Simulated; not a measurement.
```xyz
40
Lattice="7.9831 0.0157 -0.0159 0.0159 8.0154 -0.0194 -0.0160 -0.0193 8.0217" Properties=species:S:1:pos:R:3 pbc="T T T"
Ba     0.0378     0.0227    -0.0261
Ba     0.0295     0.0143     3.9851
Sr     0.0776     4.0610    -0.0756
Ba     0.0357     4.0161     3.9779
Ba     4.0251     0.0292    -0.0310
Sr     4.0452     0.0624     3.9371
Sr     4.0575     4.0655    -0.0782
Sr     4.0504     4.0541     3.9321
Ti     2.0907     2.0965     1.9243
Ti     2.0892     2.0807     5.9367
Ti     2.1049     6.0552     1.9163
Ti     2.1011     6.0494     5.9170
Ti     6.0455     2.1077     1.9085
Ti     6.0338     2.0943     5.9296
Ti     6.0595     6.0633     1.8992
Ti     6.0414     6.0634     5.9087
O      1.9973     2.0123     0.0538
O      2.0210     1.9755     4.0651
O      2.0039     5.9286     0.0437
O      2.0368     5.9412     4.0513
O      5.9535     2.0279     0.0425
O      5.9181     1.9831     4.0566
O      5.9700     5.9350     0.0325
O      5.9240     5.9574     4.0430
O      2.0114    -0.0754     2.0497
O      2.0050    -0.0827     6.0299
O      2.0207     3.9532     2.0252
O      1.9842     3.9425     6.0688
O      5.9404    -0.0668     2.0424
O      5.9281    -0.0728     6.0140
O      5.9225     3.9627     2.0268
O      5.9401     3.9523     6.0430
O     -0.0426     1.9936     2.0246
O     -0.0528     1.9827     6.0591
O     -0.0332     5.9367     2.0056
O     -0.0443     5.9317     6.0502
O      3.9631     1.9734     2.0595
O      3.9560     1.9922     6.0424
O      3.9730     5.9422     2.0285
O      3.9657     5.9075     6.0435
```

These are PBE (plane waves to 420 eV, PAW) values and carry that method's errors. Scalar-relativistic, without spin–orbit coupling; the runs are not spin-polarised; PBE gaps are too small against experiment. Its k-point mesh 3×3×3, Fermi–Dirac width 0.01 eV.

### Question
Give the composition and order of this alloy cell, and its volume, bond lengths and gap.

### Answer
A 40-atom cell of (Sr,Ba)TiO3 started in the perovskite structure, site fractions Sr 0.500, Ba 0.500, short-range order 0.00 in the first shell of the mixed sites (0 is random, a negative value favours unlike neighbours), space group P1 at the end.
```
Item                                                                                                                                                                                                                      Result
----------------------------------------------  --------------------------------------------------------------------------------------------------------------------------------------------------------------------------------
volume per atom                                                                                                                                                                                                         12.83 Å³
Ba–O bonds                                                                                                                                                                          2.855 Å on average, from 2.754 to 2.966 (48)
O–Sr bonds                                                                                                                                                                          2.813 Å on average, from 2.661 to 3.039 (48)
O–Ti bonds                                                                                                                                                                          2.008 Å on average, from 1.861 to 2.181 (48)
Ba–Ti distances (not bonds)                                                                                                                                                         3.480 Å on average, from 3.401 to 3.582 (32)
check of the structure type                     not passed: over a tenth of the atoms count other neighbours than the ideal type within 1.2 times their shortest bond (scaled by covalent radii), but the cell is still a perovskite, distorted, with Ti off centre
PBE gap over the mesh and listed points off it                                                                                                                                                                           2.38 eV
```
